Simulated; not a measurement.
Ru: response to strain

Consider Ru in the hcp (Mg type) structure (space group P6_3/mmc, No. 194; a = 2.7043 Å, c = 4.2629 Å; relaxed with 0.1 eV smearing).

Strains are applied to the cell and any free atomic positions relax.

Level of theory: r2SCAN, PAW, 500 eV (without spin-orbit coupling).

Candidates:
(a) isotropic strain −2.50 %
(b) isotropic strain −3.00 %
(c) isotropic strain −2.00 %

Notes on the quantities. energy relative to the base: free energy F.

**Question.** Order them by energy relative to the base, lowest first.

**Answer.** (c) isotropic strain −2.00 % (+55 meV/atom), (a) isotropic strain −2.50 % (+88 meV/atom), (b) isotropic strain −3.00 % (+129 meV/atom)

Stability against distortions was not tested. The final runs are not spin-polarised.
